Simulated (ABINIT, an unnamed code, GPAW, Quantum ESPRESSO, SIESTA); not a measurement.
# One structure in several programs: Y (P1, 4 atoms in the cell)

Self-consistent single point.

```yaml
crystal:
  lattice:
    - [3.62122, 0.00000, 0.00000]
    - [-1.81061, 3.13607, 0.00000]
    - [0.00000, 0.00000, 11.65131]
  atoms:
    - { symbol: Y, position: [0.00247, 0.98578, 0.00691] }
    - { symbol: Y, position: [0.01651, 0.01023, 0.50118] }
    - { symbol: Y, position: [0.32926, 0.65056, 0.23634] }
    - { symbol: Y, position: [0.65177, 0.35342, 0.75557] }
```

Shared settings, as the unnamed code writes them: kpoints.mp_grid.grid = 4 4 1; scf.occupations.method = fermi_dirac; scf.occupations.width = 0.1 eV. Potentials and cutoffs stand in the table.

```
code                                                                                                                                model  pressure (GPa)  largest force (eV/Å)       cutoff
----------------  -----------------------------------------------------------------------------------------------------------------------  --------------  --------------------  -----------
ABINIT                                                           PBE, norm-conserving pseudopotentials (PseudoDojo nc-sr-05 PBE standard)            0.34                 0.712       980 eV
GPAW                                                                                         PBE, GPAW PAW datasets PBE (gpaw-data 1.0.1)            0.30                 0.711       600 eV
Quantum ESPRESSO                                                          PBE, PseudoDojo standard norm-conserving (PBE) pseudopotentials            0.36                 0.712        75 Ry
unnamed                                                                                                                    PBE, PAW files            0.35                 0.710      default
SIESTA            GGA PBE, numerical atomic orbitals DZP, PseudoDojo PBE standard norm-conserving potentials (rewritten from UPF to PSML)            0.24                 0.733  grid 350 Ry
```

Size of the force on each atom (eV/Å): Sizes of forces hide their directions.

```json
[
 {"code": "ABINIT", "Y1": "0.470", "Y2": "0.110", "Y3": "0.712", "Y4": "0.237"},
 {"code": "GPAW", "Y1": "0.469", "Y2": "0.110", "Y3": "0.711", "Y4": "0.238"},
 {"code": "Quantum ESPRESSO", "Y1": "0.470", "Y2": "0.110", "Y3": "0.712", "Y4": "0.237"},
 {"code": "unnamed code", "Y1": "0.468", "Y2": "0.109", "Y3": "0.710", "Y4": "0.237"},
 {"code": "SIESTA", "Y1": "0.481", "Y2": "0.110", "Y3": "0.733", "Y4": "0.248"}
]
```

The spread over the programs that give each value: pressure within 0.12 GPa; largest force within 0.023 eV/Å.

SIESTA uses small atom-centred bases, whose incompleteness enters pressures, forces and empty levels differently from a plane-wave cutoff. The unnamed code's pressure is given at a fixed set of plane waves, as the other plane-wave codes print theirs.

On the base mesh (6 6 2) the same programs gave: the unnamed code pressure -0.39 GPa; Quantum ESPRESSO pressure -0.37 GPa; ABINIT pressure -0.39 GPa; GPAW pressure -0.42 GPa; SIESTA pressure -0.50 GPa.

The values differ from the base mesh's, so the mesh still matters here: the table compares the programs at equal settings.

The starting cell was generated: these elements placed on a structure prototype, without a prior relaxation; it need not be a known phase or ordering of this composition. Its atoms were displaced at random from the sites of space group no. 194.

Left out of this page: CP2K (on another mesh).

Keys are those of the unnamed code.
